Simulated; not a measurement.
Base system: VN in the rock salt structure (space group Fm-3m, No. 225; a = 4.103 Å; weakly magnetic (sensitive to the mesh)).

Structures relaxed with r2SCAN, PAW, 500 eV (without spin-orbit coupling).

Base:

Simulated powder pattern, Cu Kα1, λ = 1.54056 Å (kinematic, ideal powder, no thermal factors, no anomalous dispersion; the 14 strongest lines at most, above 2 %, up to 2θ = 90°):

| 2θ (°) | I/Imax (%) | hkl |
|---|---|---|
| 37.95 | 73 | (111) |
| 44.11 | 100 | (200) |
| 64.15 | 55 | (220) |
| 77.02 | 26 | (311) |
| 81.14 | 17 | (222) |

After one change:

Simulated powder pattern, Cu Kα1, λ = 1.54056 Å (kinematic, ideal powder, no thermal factors, no anomalous dispersion; the 14 strongest lines at most, above 2 %, up to 2θ = 90°):

| 2θ (°) | I/Imax (%) |
|---|---|
| 38.12 | 74 |
| 44.31 | 100 |
| 64.46 | 55 |
| 77.42 | 26 |
| 81.56 | 17 |

### Question
Which change produced these results?
A) pressure 4.2 GPa
B) pressure 1.8 GPa
C) pressure −1 GPa
D) pressure 30 GPa

### Answer
A, pressure 4.2 GPa. Its volume per atom is 8.52 Å³ against 8.63 Å³, and its space group is Fm-3m (No. 225).

Other magnetic orders, which the real material may have, were not ruled out. Load acts through the strain it causes; cell and atoms are relaxed under it. Whether these cells are dynamically stable was not tested. Competing high-pressure phases were not computed. Seeded moments were not kept for the base and pressure 30 GPa.
